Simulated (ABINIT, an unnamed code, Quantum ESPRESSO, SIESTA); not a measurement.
**Code comparison for NbC (Fm-3m, 2 atoms in the cell)**

Self-consistent single point.

```
NbC
1.0
    0.00000     2.23500     2.23500
    2.23500     0.00000     2.23500
    2.23500     2.23500     0.00000
Nb C
1 1
Direct
  0.00000   0.00000   0.00000
  0.50000   0.50000   0.50000
```

All programs got the same cell, k-point mesh and kind of occupations (in the unnamed code's words: kpoints.mp_grid.grid = 17 17 17; scf.occupations.method = fermi_dirac; scf.occupations.width = 0.05 eV); potentials, basis and cutoffs are each program's usual ones.

```
code                                                                                                                                model  pressure (GPa)  k-points       cutoff
----------------  -----------------------------------------------------------------------------------------------------------------------  --------------  --------  -----------
unnamed                                                                                                            PBE, default PAW files            2.86       165      default
ABINIT                                                                                                        PBE, PAW (JTH v2.0 PBE PAW)            2.41       165        42 Ry
SIESTA            GGA PBE, numerical atomic orbitals DZP, PseudoDojo PBE standard norm-conserving potentials (rewritten from UPF to PSML)            5.99      2457  grid 300 Ry
Quantum ESPRESSO                                                                        PBE, SSSP 1.1.2 efficiency (PBE) pseudopotentials            3.18       165        50 Ry
```

The spread over the programs that give each value: pressure within 3.58 GPa.

The starting cell has typed, rounded lattice constants, without a prior relaxation at this level. On the unnamed code's run: Spin polarisation is off. In the base run, with a pressure of about 3 GPa the cell is away from its equilibrium volume at this level.

Problem. Why do the programs differ, and what cannot be compared?

Solution. Differences of this kind can come from the potentials, where these differ, and from what each basis and cutoff leave unconverged. The zero of total energies and Fermi levels follows the potentials and each program's conventions, so they are not compared here. SIESTA uses small atom-centred bases, whose incompleteness enters pressures, forces and empty levels differently from a plane-wave cutoff. The unnamed code's pressure is given at a fixed set of plane waves, as the other plane-wave codes print theirs; with its correction for the finite basis it is 3.10 GPa (the shift of 0.24 GPa shows how far the cutoff is from converged). The programs reduce the same mesh by symmetry to different extents, which changes the work and not the result. In the pressure, SIESTA (by 3.13) lies more than 1 GPa from the median of the plane-wave programs.

Left out of this page: GPAW, Elk and FLEUR (not drawn, or without a comparable value).

The unnamed code is an electronic-structure program.

Keys are those of the unnamed code.
